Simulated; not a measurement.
# Al₂O₃ (C2/m, No. 12, 10 atoms in the cell; start mp-7048; a measured phase of this formula has another space group)

Calculation: PBE-D3(BJ) (plane waves, PAW).

Run with plane-wave cutoff 500 eV, 14×14×8 k mesh (along the axes of the cell as run), Fermi–Dirac smearing 0.05 eV, scalar-relativistic PAW data made under PBE.

Cell (relaxed at this level):

```
Al2O3
1.0
    5.91735    -1.46165     0.00061
    5.91735     1.46165     0.00061
   -1.36872     0.00000     5.47509
Al O
4 6
Direct
  0.90929   0.90929   0.20388
  0.09071   0.09071   0.79612
  0.65811   0.65811   0.31680
  0.34189   0.34189   0.68320
  0.83812   0.83812   0.89098
  0.16188   0.16188   0.10902
  0.50490   0.50490   0.74340
  0.49510   0.49510   0.25660
  0.17317   0.17317   0.56610
  0.82683   0.82683   0.43390
```

| Item | Value |
|---|---|
| band gap | 4.63 eV (on the SCF k mesh) |

Note: the relaxation could not lower the start's symmetry, so the cell can be a saddle point above a distorted one.

Computed values are for the static lattice.

Computing time: very roughly 13 core-minutes.

A start named mp-… is a Materials Project structure, which need not be a measured phase.
